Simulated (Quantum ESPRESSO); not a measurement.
# Parameter sweep on LaN (Fm-3m, 2 atoms in the cell)

```yaml
crystal:
  lattice:
    - [0.00000, 2.64500, 2.64500]
    - [2.64500, 0.00000, 2.64500]
    - [2.64500, 2.64500, 0.00000]
  atoms:
    - { symbol: La, position: [0.00000, 0.00000, 0.00000] }
    - { symbol: N, position: [0.50000, 0.50000, 0.50000] }
```

Base run A: PBEsol, SSSP 1.1.2 efficiency (PBE) pseudopotentials run with Quantum ESPRESSO 7.5, self-consistent single point.

Its settings: ecutwfc = 50 Ry; ecutrho = 400 Ry; occupations = smearing; smearing = methfessel-paxton; degauss = 0.0147 Ry; input_dft = pbesol; potentials = {La: La.GGA-PBE-paw-v1.0.UPF, N: N.pbe-n-radius_5.UPF}; K_POINTS = automatic 11 11 11 0 0 0; conv_thr = 1e-09 Ry.

The starting cell comes from a database of published, mostly measured structures (it also holds non-ambient and calculated ones), without a prior relaxation at this level.

Runs:
- B: ecutwfc: 50 Ry → 40 Ry; ecutrho: 400 Ry → 200 Ry; input_dft: pbesol → default; pseudopotentials: {La: La.GGA-PBE-paw-v1.0.UPF, N: N.pbe-n-radius_5.UPF} → {La: la_lda_v1.uspp.F.UPF, N: n_lda_v1.2.uspp.F.UPF} [LDA (PZ)]
- C: input_dft: pbesol → rpbe [RPBE]
- D: input_dft: pbesol → revpbe [revPBE]
- E: input_dft: pbesol → blyp [BLYP]
- F: input_dft: pbesol → wc [Wu-Cohen GGA]
- G: input_dft: pbesol → pw91 [PW91]
- H: input_dft: pbesol → vdw-df2 [vdW-DF2]
- I: input_dft: pbesol → vdw-df-cx [vdW-DF-cx]
- J: input_dft: pbesol → rvv10 [rVV10]

| run | pressure (GPa) |
|---|---|
| A | -2.33 |
| B | -5.16 |
| C | 3.90 |
| D | 3.27 |
| E | 6.60 |
| F | -2.06 |
| G | 1.49 |
| H | 9.62 |
| I | -1.51 |
| J | 4.52 |

Run I against A: The pressure goes from -2.33 to -1.51 GPa.

Run C against A: The pressure goes from -2.33 to 3.90 GPa.
